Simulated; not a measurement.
# (Al,Ga)As: AlGaAs$_{2}$

A 16-atom cell of (Al,Ga)As started in the zinc blende structure, site fractions Al 0.500, Ga 0.500, short-range order -0.17 in the first shell of the mixed sites (0 is random, a negative value favours unlike neighbours), space group Ima2 at the end, an ordered arrangement that its symmetry holds.

The mixing enthalpy is taken against the end members in the zinc blende type, relaxed in the same cell and mesh.

The numbers are results of PBE (plane waves to 420 eV, PAW), not measurements. Scalar-relativistic, without spin–orbit coupling; PBE gaps are too small against experiment. Its k-point mesh 4×4×4, Fermi–Dirac width 0.01 eV.

```
Item                                                                                                   Result
----------------------------------------------------------  -------------------------------------------------
volume per atom                                                                                      23.65 Å³
Al–As bonds                                                      2.481 Å on average, from 2.478 to 2.485 (16)
As–Ga bonds                                                      2.491 Å on average, from 2.491 to 2.492 (16)
mixing enthalpy per site of the mixed sublattice                                                        6 meV
departure of the mean lattice parameter from Vegard's line  under 0.15 %, inside the noise of the relaxations
PBE gap over the mesh and listed points off it                                                        0.75 eV
```

```
CELL_PARAMETERS angstrom
      0.00000     5.74059     5.74059
      5.74086    -0.00015     5.74074
      5.74086     5.74074    -0.00015
ATOMIC_POSITIONS crystal
  Al 0.99983 0.99929 0.00104
  Ga 0.00036 0.99964 0.49964
  Al 0.99968 0.50032 0.00032
  Ga 0.99999 0.50060 0.49942
  Ga 0.49999 0.99942 0.00060
  Ga 0.50036 0.99964 0.49964
  Al 0.49968 0.50032 0.00032
  Al 0.49983 0.50104 0.49929
  As 0.12426 0.12589 0.12390
  As 0.12449 0.12481 0.62622
  As 0.12544 0.62545 0.12367
  As 0.12595 0.62390 0.62589
  As 0.62595 0.12589 0.12390
  As 0.62449 0.12622 0.62481
  As 0.62544 0.62367 0.12545
  As 0.62426 0.62390 0.62589
```
